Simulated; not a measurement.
InAs held on (001) InP takes an in-plane strain of -3.66 % and relaxes by +3.74 % along the normal; a/√2 of the free crystal is 4.378 Å.

These are PBE (plane waves to 420 eV, PAW) values and carry that method's errors. Spin–orbit coupling is left out. Its k-point mesh 7×7×5, Fermi–Dirac width 0.01 eV.

**Question.** Find the Poisson ratio that this response implies and the critical thickness by Matthews and Blakeslee for 60° dislocations in a single layer, h = b (1 − ν/4) [ln(h/b) + 1] / [4π f (1 + ν)].

**Answer.** ε⊥/ε∥ = −2ν/(1 − ν) gives ν = 0.34 (an average over this finite strain, with about 0.1 % of mesh error in the strains). With b = a/√2 = 4.38 Å and f = 0.0366, iteration ends at h ≈ 14 Å. The formula is an equilibrium bound; grown layers often stay strained beyond it.
